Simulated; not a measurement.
The structure below was relaxed with PBE-D3(BJ), PAW, 420 eV (no spin-orbit coupling).

```
CELL_PARAMETERS angstrom
      2.13818     1.23448     9.94038
     -2.13818     1.23448     9.94038
      0.00000    -2.46896     9.94038
ATOMIC_POSITIONS crystal
  Sb 0.39905 0.39905 0.39905
  Sb 0.60095 0.60095 0.60095
  Te 0.00000 0.00000 0.00000
  Te 0.21017 0.21017 0.21017
  Te 0.78983 0.78983 0.78983
```

Problem. Find the space group and the Wyckoff positions.

Solution. Space group R-3m, hexagonal axes (No. 166); a = b = 4.2764 Å, c = 29.8211 Å, α = β = 90.00°, γ = 120.00°

```tsv
atom	site	symmetry	x	y	z
Sb	6c	3m	0.0000	0.0000	0.3991
Te	3a	-3m	0.0000	0.0000	0.0000
Te	6c	3m	0.0000	0.0000	0.2102
```

No phonon test of stability was made. The cell was made from Bi2Te3 by this change: Bi → Sb.
